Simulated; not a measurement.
Start from Ge in the diamond structure (space group Fd-3m, No. 227).

```
Ge
1.0
    0.00000     2.83808     2.83808
    2.83808     0.00000     2.83808
    2.83808     2.83808     0.00000
Ge
2
Cartesian
  2.83808   2.83808   2.83808
  4.25712   4.25712   4.25712
```

Cartesian axes are those of the cell as printed.

Calculations: PBEsol/PAW, scalar-relativistic without spin-orbit coupling.

For the base:

| Quantity | Result |
|---|---|
| Shortest interatomic distance | 2.458 Å |
| Band gap | zero |

One thing is altered: a free-standing slab of 3 layers (6 atoms, 2 a layer) is cut normal to [110], with 15 Å of vacuum and the in-plane cell held at bulk. Its atoms are relaxed within the symmetry of the ideal cut, so the surface chains stay flat: buckling and reconstruction are left out.

Question: Predict the new excess energy per area of both faces.

Answer: The excess energy per area of both faces (slab less bulk energy over the cell's area: twice a surface energy) amounts to 2.40 J/m² (uncertain by up to 0.04 J/m²).

Question: What happens to the shortest interatomic distance?

Answer: The shortest interatomic distance falls by 0.039 Å to 2.419 Å.

Question: Predict the new change of the spacing d12 from its bulk value of 2.007 Å.

Answer: The change of the spacing d12 from its bulk value of 2.007 Å comes out as -2.1 %.

Question: How does this affect the band gap?

Answer: The band gap remains zero.

Slab and bulk use different k-meshes, which limits the precision of the excess energy. Whether these cells are dynamically stable was not tested. Bulk Ge is in fact a semiconductor: its zero gap here is an error of PBEsol. Buckling of the surface chains could also change the slab's energy and gap.
